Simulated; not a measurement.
Take LiCl in the rock salt structure (space group Fm-3m, No. 225; a = 5.1504 Å) as the base. Axes: x, y, z lie along the cube axes.

Structures relaxed with Kohn–Sham DFT with the PBE functional, run with PAW and 420 eV plane waves, without spin-orbit coupling.

Base:

Simulated powder pattern, Cu Kα1, λ = 1.54056 Å (kinematic, ideal powder, no thermal factors, no anomalous dispersion; the 8 strongest lines at most, above 2 %, up to 2θ = 90°):

| 2θ (°) | I/Imax (%) | hkl |
|---|---|---|
| 30.03 | 100 | (111) |
| 34.81 | 85 | (200) |
| 50.05 | 53 | (220) |
| 59.47 | 31 | (311) |
| 62.41 | 17 | (222) |
| 73.49 | 7.8 | (400) |
| 81.37 | 13 | (331) |
| 83.96 | 22 | (420) |

After one change:

Simulated powder pattern, Cu Kα1, λ = 1.54056 Å (kinematic, ideal powder, no thermal factors, no anomalous dispersion; the 8 strongest lines at most, above 2 %, up to 2θ = 90°):

```tsv
2θ (°)	I/Imax (%)
29.61	89
29.72	88
29.96	86
30.56	81
34.38	100
34.41	100
35.42	91
49.75	61
```

**Question.** Name the change that was made.
A. strain tensor (xx, yy, zz, yz, xz, xy) = (−1.63, +1.13, +1.26, +0.61, +1.45, −0.86) %
B. biaxial strain −4.57 %, plane normal [110], relaxed out of plane
C. uniaxial strain ε_xx = −0.80 %
D. uniaxial strain ε_xx = +4.90 %

**Answer.** A, strain tensor (xx, yy, zz, yz, xz, xy) = (−1.63, +1.13, +1.26, +0.61, +1.45, −0.86) %. Its volume per atom is 17.20 Å³ against 17.08 Å³, and its space group is P-1 (No. 2).

Stability against distortions was not tested.
